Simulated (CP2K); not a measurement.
**One base run on HgBr₂ (Cmc2_1, 6 atoms in the cell) and variants with one or a few settings moved**

```
HgBr2
1.0
    4.16403     0.00000     0.00000
   -1.47706     3.89325     0.00000
    0.00000     0.00000    12.78552
Hg Br
2 4
Direct
  0.33469   0.66531   0.50016
  0.66531   0.33469   0.00016
  0.39103   0.60897   0.87286
  0.60897   0.39103   0.37286
  0.94042   0.05958   0.12698
  0.05958   0.94042   0.62698
```

Base run A: PBEsol, GPW, DZVP-MOLOPT-SR-GTH basis, GTH-PBE potentials (GTH_POTENTIALS) (CP2K), self-consistent single point.

Its settings: CUTOFF = 500 Ry; REL_CUTOFF = 60 Ry; KPOINTS/SCHEME = MONKHORST-PACK 4 4 2; GAMMA_CENTERED = T; XC_FUNCTIONAL = PBE:PBESOL; Hg/BASIS_SET = DZVP-MOLOPT-SR-GTH-q12; Hg/POTENTIAL = GTH-PBE-q12; Br/BASIS_SET = DZVP-MOLOPT-SR-GTH-q7; Br/POTENTIAL = GTH-PBE-q7; METHOD = GPW; EPS_DEFAULT = 1e-11; NGRIDS = 5; SCF_GUESS = ATOMIC; EPS_SCF = 1e-07; MAX_SCF = 100; ADDED_MOS = 9; MIXING/METHOD = BROYDEN_MIXING; MIXING/ALPHA = 0.2; MIXING/NBUFFER = 8; MIXING/BETA = 1.5 1/bohr.

The starting cell comes from a database of computed structures (which also holds hypothetical and non-ambient phases and stackings), without a prior relaxation at this level. Spin-orbit coupling is off. Values carry the incompleteness of an atom-centred basis. The potentials were made for another functional than the one used.

ΔF is the free energy per atom less that of run A. A dash stands where there is no value to compare (another energy zero or no entropy term, no result, no spin, no clean gap, or a mesh too coarse for one). Total energies depend on the potentials, the functional and any Hubbard or dispersion term, so they are compared only between runs that share all of them.

Run A gave: pressure (GPa) 0.12; largest force (eV/Å) 0.187; gap on the mesh (eV) 2.372; k-points 20; valence electrons 52.

Runs:
- B: ADDED_MOS: 9 → 8
- C: 2 x 2 x 1 supercell at the zone centre alone (equal to a 2 x 2 x 1 mesh on the small cell, so coarser sampling than in A); ADDED_MOS: 9 → 33; KPOINTS/SCHEME: MONKHORST-PACK 4 4 2 → default; GAMMA_CENTERED: T → default
- D: FULL_GRID: default → T
- E: PAIR_POTENTIAL/TYPE: default → DFTD3; REFERENCE_FUNCTIONAL: default → PBEsol; R_CUTOFF: default → 15 angstrom [PBEsol-D3(0)]
- F: CUTOFF: 500 Ry → 300 Ry
- G: EPS_SCF: 1e-07 → 1e-08
- H: CUTOFF: 500 Ry → 800 Ry; XC_FUNCTIONAL: PBE:PBESOL → TPSS [TPSS]
- I: MIXING/ALPHA: 0.2 → 0.1

What does run H change against A?

The pressure goes from 0.12 to 1.48 GPa, the largest force goes from 0.187 to 0.240 eV/Å and the gap on the mesh goes from 2.372 to 2.652 eV.

What does run E change against A?

The pressure goes from 0.12 to -0.70 GPa, the largest force moves little (0.187 to 0.191 eV/Å) and the gap on the mesh stays at 2.372 eV.

```tsv
run	ΔF (meV/atom)	pressure (GPa)	largest force (eV/Å)	gap on the mesh (eV)	k-points	valence electrons
A	0.00	0.12	0.187	2.372	20	52
B	0.00	0.12	0.187	2.372	20	52
C	120.5	1.50	0.144	2.337	1	208
D	0.00	0.12	0.187	2.372	32	52
E	–	-0.70	0.191	2.372	20	52
F	0.01	0.12	0.187	2.372	20	52
G	0.00	0.12	0.187	2.372	20	52
H	–	1.48	0.240	2.652	20	52
I	0.00	0.12	0.187	2.372	20	52
```

Left out of this page: 1 run of the series held back from this collection.
